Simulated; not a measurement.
BP/GaN zinc blende (001) superlattice Ga5B7N6P6 on BP, with like interfaces (GaN held in this type, which need not be the stable form), space group P-4m2.

```
CELL_PARAMETERS angstrom
      3.21619     0.00000     0.00000
      0.00000     3.21619     0.00000
      0.00000     0.00000    26.66754
ATOMIC_POSITIONS crystal
  B  0.00000 0.00000 0.99471
  P  0.50000 0.00000 0.03714
  B  0.50000 0.50000 0.07952
  P  0.00000 0.50000 0.12214
  B  0.00000 0.00000 0.16476
  P  0.50000 0.00000 0.20738
  B  0.50000 0.50000 0.25000
  P  0.00000 0.50000 0.29262
  B  0.00000 0.00000 0.33524
  P  0.50000 0.00000 0.37786
  B  0.50000 0.50000 0.42048
  P  0.00000 0.50000 0.46286
  B  0.00000 0.00000 0.50529
  N  0.50000 0.00000 0.53648
  Ga 0.50000 0.50000 0.57949
  N  0.00000 0.50000 0.62203
  Ga 0.00000 0.00000 0.66471
  N  0.50000 0.00000 0.70735
  Ga 0.50000 0.50000 0.75000
  N  0.00000 0.50000 0.79265
  Ga 0.00000 0.00000 0.83529
  N  0.50000 0.00000 0.87797
  Ga 0.50000 0.50000 0.92051
  N  0.00000 0.50000 0.96352
```

Method: PBE (plane waves to 420 eV, PAW). No spin–orbit coupling; PBE gaps are too small against experiment. Its k-point mesh 7×7×1, Fermi–Dirac width 0.01 eV.

Question: List the levels next to the gap at Γ of this cell's own (folded) zone, from the top of the valence band (the table ends after a fixed count of bands, which can cut a degenerate set).

Answer: 
| band | E − E_v (eV) |
|---|---|
| v4 | -0.783 |
| v3 | -0.463 |
| v2 | 0.000 |
| v1 | 0.000 |
| c1 | 0.857 |
| c2 | 0.954 |
| c3 | 1.182 |
| c4 | 1.435 |
